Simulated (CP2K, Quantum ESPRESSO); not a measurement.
A CP2K input for a self-consistent single point of a sheet of ZrSe2 (3 atoms in the cell) (DFT LDA (Pade form), GPW, DZVP-MOLOPT-SR-GTH basis, GTH-PADE potentials (GTH_POTENTIALS)):

```
&GLOBAL
  PROJECT scf
  RUN_TYPE ENERGY_FORCE
  PRINT_LEVEL LOW
&END GLOBAL
&FORCE_EVAL
  METHOD Quickstep
  STRESS_TENSOR ANALYTICAL
  &DFT
    BASIS_SET_FILE_NAME BASIS_MOLOPT
    POTENTIAL_FILE_NAME GTH_POTENTIALS
    &QS
      METHOD GPW
      EPS_DEFAULT 1E-11
    &END QS
    &MGRID
      CUTOFF 500
      REL_CUTOFF 60
      NGRIDS 5
    &END MGRID
    &SCF
      SCF_GUESS ATOMIC
      EPS_SCF 1E-7
      MAX_SCF 100
      ADDED_MOS 5
      &DIAGONALIZATION
        ALGORITHM STANDARD
      &END DIAGONALIZATION
      &MIXING
        METHOD BROYDEN_MIXING
        ALPHA 0.2
        NBUFFER 10
        BETA 1.5
      &END MIXING
      &SMEAR ON
        METHOD GAUSSIAN
        SIGMA [eV] 0.136
      &END SMEAR
    &END SCF
    &KPOINTS
      SCHEME MONKHORST-PACK 7 7 1
    &END KPOINTS
    &XC
      &XC_FUNCTIONAL PADE
      &END XC_FUNCTIONAL
    &END XC
    &PRINT
      &MO
        EIGENVALUES T
        OCCUPATION_NUMBERS T
        NDIGITS 8
        FILENAME mo
        &EACH
          QS_SCF 0
        &END EACH
        ADD_LAST NUMERIC
      &END MO
      &MULLIKEN OFF
      &END MULLIKEN
    &END PRINT
  &END DFT
  &SUBSYS
    &CELL
      ABC 3.73673300 3.73673351 17.09987000
      ALPHA_BETA_GAMMA 90.00000000 90.00000000 120.00000438
      PERIODIC XYZ
    &END CELL
    &COORD
      SCALED
      Zr       0.00000000     0.00000000     0.50000000
      Se       0.33333300     0.66666700     0.59064000
      Se       0.66666700     0.33333300     0.40936000
    &END COORD
    &KIND Zr
      BASIS_SET DZVP-MOLOPT-SR-GTH
      POTENTIAL GTH-PADE-q12
    &END KIND
    &KIND Se
      BASIS_SET DZVP-MOLOPT-SR-GTH
      POTENTIAL GTH-PADE-q6
    &END KIND
  &END SUBSYS
  &PRINT
    &FORCES ON
    &END FORCES
    &STRESS_TENSOR ON
    &END STRESS_TENSOR
  &END PRINT
&END FORCE_EVAL
```

Write the same calculation as an input for Quantum ESPRESSO.

This is the input that was run; spellings and numerical settings could be chosen otherwise.

```fortran
&CONTROL
   calculation = 'scf'
   prefix = 'ZrSe2'
   outdir = './tmp'
   pseudo_dir = './'
   verbosity = 'high'
   tprnfor = .true.
   tstress = .true.
/
&SYSTEM
   ibrav = 4
   A = 3.7367331702
   C = 17.0998700000
   nat = 3
   ntyp = 2
   ecutwfc = 40
   ecutrho = 320
   occupations = 'smearing'
   smearing = 'gaussian'
   degauss = 0.0099958
/
&ELECTRONS
   conv_thr = 1e-10
   mixing_beta = 0.5
/
ATOMIC_SPECIES
Zr    91.2240  zr_lda_v1.uspp.F.UPF
Se    78.9710  se_lda_v1.uspp.F.UPF
ATOMIC_POSITIONS {angstrom}
Zr    0.0000000000    0.0000000000    8.5499350000
Se    0.0000000000    2.1574039017   10.0998672168
Se    1.8683665851    1.0787019509    7.0000027832
K_POINTS {automatic}
7 7 1  0 0 0
```

Basis settings and potentials, where a program has them, do not carry over. This input uses DFT, LDA (PZ), plane waves, GBRV 1.5 ultrasoft (LDA) pseudopotentials. LDA parametrisations can differ slightly between programs.

The starting cell was generated: these elements placed on a structure prototype, without a prior relaxation; it need not be a known phase or ordering of this composition. Its lattice was rescaled in the plane by a random factor within 2.5 % of one.
